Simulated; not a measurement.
**Worked example: self-consistent single point of TiO2 (I4_1/amd, 6 atoms in the cell) in the unnamed code**

Method: HSE06, PAW files made with PBE (plane waves; the unnamed code).

This input was run:

Unnamed-code input:
```yaml
crystal:
  lattice:
    - [-1.854390, 1.854390, 4.713764]
    - [1.854390, -1.854390, 4.713764]
    - [1.854390, 1.854390, -4.713764]
  atoms:
    - { symbol: Ti, position: [0.000000, 0.000000, 0.000000] }
    - { symbol: Ti, position: [0.750000, 0.250000, 0.500000] }
    - { symbol: O, position: [0.957150, 0.457150, 0.500000] }
    - { symbol: O, position: [0.207150, 0.207150, 0.000000] }
    - { symbol: O, position: [0.792850, 0.792850, 0.000000] }
    - { symbol: O, position: [0.542850, 0.042850, 0.500000] }
basis:
  ecutwfc: 420.0 eV
kpoints:
  mp_grid: { grid: [5, 5, 5], shift: [0.5, 0.5, 0.5] }
hamiltonian:
  xc: hse06
  pseudopotentials: { paw: { folder: ./paw }, kind: paw }
scf:
  occupations: { method: fixed }
output:
  forces: true
  eigenvalues: true
  stress: true
```

Output (repeated stretches shortened):

```
WARN output.stress: scf.convergence.dr2_threshold = 1e-7 eV (the SCF's general default) is looser than the 6e-10 eV advised for a printed stress (1e-10 eV for …
WARN output.stress: scf.exx.energy_threshold = 1e-6 eV is looser than the 6e-8 eV advised for a stress under a hybrid functional (1e-8 eV for each atom of the …
WARN dft: RAYON_NUM_THREADS=1 ignored (pool sized by the plan → 1); use --threads N
basis.fft_grid_basis auto: the FFT boxes are laid along the combinations [[1, 0, 1], [0, 1, 1], [0, 0, 1]] of the cell's own vectors, 3.709, 3.709 and 5.394 Å …
Pseudopotentials: kind: paw
Pseudopotential: Ti, paw, valence charge 12
Pseudopotential: O, paw, valence charge 6
davidson cushion auto → on  (no smearing: the cushion is to keep the highest requested band from converging to the state above it …
Crystal: 6 atoms, lattice volume = 64.838 Å³
Basis set: ecut = 420 eV, 1275 PW (Γ), FFT grids on a1+a3, a2+a3, a3, exchange–correlation on 50×50×80 points (8 copies of the dense FFT grid, shifted against one another)
Bands: 30, of which v1, the nominal top of the filled ones, is band 24 counted from 1 (23 counted from 0)
Symmetry: 16 space group operations
Space group: I41/amd (ITA 141), of the structure as read, at distance tolerance 4.0e-5 Å
k-points: 18 of 125
PAW frozen core: Ti, regenerated for the run's functional, and the local potential with it
PAW frozen core: O, regenerated for the run's functional, and the local potential with it
Initial density: superposition of atomic densities (chi_scale 0.1, normalization cell, long waves kept (reshape's long-wave potential 0.00 eV rms))
Initial wavefunctions: pseudopotential atomic-orbital guess
Eigensolver: davidson
Functional: x = pbe(κ = 0.804, μ = 0.2195149727645171), c = pbe(β = 0.06672455060314922), warm-up for x = pbe(κ = 0.804, μ = 0.2195149727645171) + 0.25 (exact − pbe) at short range (hse, ω = 0.20786987370883472 Å⁻¹), c = pbe(β = [...]
   [... inner SCF lines left out ...]
SCF 1 stopped early in 6 iterations: F = -7277.249921 eV  dr2 = 1.33e-4
Functional: x = pbe(κ = 0.804, μ = 0.2195149727645171) + 0.25 (exact − pbe) at short range (hse, ω = 0.20786987370883472 Å⁻¹), c = pbe(β = 0.06672455060314922); HSE06 as pw.x's `hse` composes it (authors' and Libxc's form: `xc: wpbeh`)
Exchange kernel: α = 0.2500, screened, ω = 0.2079 Å⁻¹, Wigner–Seitz truncation, v(0) = 1044.6000 eV·Å³, q-mesh 5×5×5, nearest image of the exchange supercell L = 18.54 Å, pair-density grid 24×24×32, without the augmentation charges, whose exchange [...]
SCF 2 stopped early in 6 iterations: F = -7275.923261 eV  dr2 = 9.55e-6
hybrid outer 1: dexx = +5.128e-2 eV, tail = 1.62e-4 eV
Exchange kernel: α = 0.2500, screened, ω = 0.2079 Å⁻¹, Wigner–Seitz truncation, v(0) = 1044.6000 eV·Å³, q-mesh 5×5×5, nearest image of the exchange supercell L = 18.54 Å, pair-density grid 24×24×32, without the augmentation charges, whose exchange [...]
SCF 3 converged in 7 iterations: F = -7275.922475 eV  dr2 = 1.22e-9
hybrid outer 2: dexx = +5.150e-6 eV, tail = 5.26e-8 eV, Δε = 5.51e-3 eV (about 1.07e-4 eV left of the loop's levels), ΔF = 2.04e-3 eV/Å (tail 5.42e-4)
hybrid SCF converged: 2 outer / 13 inner (+6 warm-up), last move |dexx| = 5.15e-6 eV, tail = 5.26e-8 eV
Stability not checked (fock_operator)
Free energy (F): -7275.922474 eV
Frozen-core exchange: fock
Harris-Foulkes:  -7275.922474 eV  (|F-HF|=1.08e-9)
Internal energy: -7275.922474 eV  (E = F + TS)
E sigma→0 (E₀):  -7275.922474 eV
Fermi energy:    6.820054 eV
--- Per-component energies (eV) ---
  E_band       = -542.280768
  E_kinetic    = 1243.996284
  E_local      = -3587.430847  (includes V_loc(G=0)·N_el)
  E_nonlocal   = 314.253198
  E_hartree    = 1382.675597
  E_xc         = -419.944659
  E_vxc        = -527.129019  (∫ρ·V_xc dr)
  E_exx        = -157.928946  (= α·E_x^exact, valence–valence)
  E_paw        = -2674.688998  (= ΣΔE_a)
  E_vpaw       = -435.467207  (= ΣTr[D̂ρ^β])
  E_aug_tail   = 0.002967  (compensation charges beyond the density's cutoff)
  E_ewald      = -3376.406555
  E_core_change = -0.450515  (= ΣΔE_core)
  E_smearing   = -0.000000  (= −TS)
  E_closure    = 0.000000  (closes the sum)
  Σ components = -7275.922474   (vs F -7275.922474, Δ=9.09e-13)
--- Forces (eV/Å), atoms counted from 1 ---
  atom   1  Ti    -0.00000000     0.00000000    -0.00000000
  atom   2  Ti    -0.00000000    -0.00000000     0.00000000
  atom   3  O      0.00000000    -0.00000000     0.15929022
  atom   4  O      0.00000000     0.00000000     0.15929022
  atom   5  O      0.00000000    -0.00000000    -0.15929022
  atom   6  O     -0.00000000     0.00000000    -0.15929022
  max |Σ_I F_I| component: 5.55e-17 eV/Å
--- Stress (GPa, compression-positive) ---
       11.168817      -0.000000       0.000000
       -0.000000      11.168817      -0.000000
        0.000000      -0.000000      10.766167
  P = ⅓ Tr σ = 11.0346 GPa (110.346 kbar)
  The stress holds the Pulay correction. Without it, at fixed plane waves, as pw.x and ABINIT print it: P = 10.7407 GPa
--- Band table (eV; the first three rows and the last of 18) ---
  k-point 0: bands = ["-53.4236", "-53.3624", "-28.3622", "-28.1608", "-28.1069", "-28.0305", "-27.9768", "-27.8493", "-12.2085", "-11.2564", "-11.1482", "-10.8327", "1.8966", "2.1326", "2.2940", "3.0251", "3.8094", "4.4924", "4.6890", "5.0422", [...]
  k-point 1: bands = ["-53.4019", "-53.3785", "-28.3519", "-28.2882", "-28.1450", "-28.1170", "-27.9389", "-27.8773", "-11.3446", "-10.9541", "-10.7363", "-10.6143", "1.5967", "1.7747", "2.0902", "2.6719", "2.8757", "3.0486", "3.5396", "3.7772", [...]
  k-point 2: bands = ["-53.4325", "-53.3569", "-28.3642", "-28.0777", "-28.0777", "-27.9803", "-27.9803", "-27.8598", "-12.6363", "-11.5232", "-11.3503", "-10.9852", "2.3487", "2.6241", "2.6241", "2.8848", "4.5381", "4.5381", "4.6946", "5.9608", [...]
  k-point 17: bands = ["-53.3949", "-53.3949", "-28.1169", "-28.1169", "-28.1072", "-28.1072", "-27.9502", "-27.9502", "-11.9849", "-11.9849", "-11.2887", "-11.2887", "2.6252", "2.6252", "2.7227", "2.7227", "4.5600", "4.5600", "5.3734", "5.3734", [...]
```

The run converged, with 19 iterations in all over 3 SCF loops.

The starting cell comes from a database of computed structures (which also holds hypothetical and non-ambient phases and stackings), without a prior relaxation at this level. Its lattice was rescaled by a random factor within 2.5 % of one. With a pressure of about 11 GPa the cell is away from its equilibrium volume at this level. The unnamed code's pressure includes its estimate of the finite-basis (Pulay) stress. The shifted mesh does not hold Γ, so a gap read on it misses any band edge there.

Cost on one core of a shared machine: roughly 50 s.
